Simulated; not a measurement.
The reference is Sn (space group I4_1/amd, No. 141; a = 5.9470 Å, c = 3.2123 Å). Axes: x, y, z lie along a, b, c of the conventional cell.

Level of theory: PBE (PAW; 420 eV plane waves; without spin-orbit coupling).

For the base:

| Quantity | Result |
|---|---|
| Shortest interatomic distance | 3.080 Å |

One thing is altered: uniaxial strain ε_xx = +1.31 %, all other strain components held at zero, atoms relaxed at fixed cell.

**Question.** Predict the new energy relative to the base and shortest interatomic distance.

**Answer.** The energy goes up by 0.9 meV/atom; the shortest interatomic distance rises by 0.018 Å (3.080 Å → 3.098 Å).

Without a gap, meshes like the base's 16×16×16 leave anisotropic stresses uncertain by several tenths of a GPa, and small strain energies with them. No phonon test of stability was made.
